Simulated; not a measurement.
The parent structure is Ir in the fcc (Cu type) structure (space group Fm-3m, No. 225; relaxed with 0.1 eV smearing).

```yaml
crystal:
  lattice:
    - [0.00000, 1.93579, 1.93579]
    - [1.93579, 0.00000, 1.93579]
    - [1.93579, 1.93579, 0.00000]
  atoms:
    - { symbol: Ir, position: [0.00000, 0.00000, 0.00000] }
```

Cartesian axes are those of the cell as printed.

The values are results of plane-wave PAW DFT at the PBE level (unnamed code 420 eV), spin-orbit coupling left out, not measurements.

Base values:

The volume per atom comes out as 14.51 Å³.

Perturbation: biaxial strain −1.50 %, plane normal [001], relaxed out of plane (Cartesian); in-plane vectors clamped, the third vector and the atoms free.

**Question.** What happens to the volume per atom?

**Answer.** The volume per atom drops by 0.26 Å³ to 14.25 Å³.

**Question.** Predict the new in-plane stress.

**Answer.** The mean in-plane stress (compression positive) amounts to +10.2 GPa.

No phonon test of stability was made. All final runs are without spin polarisation.
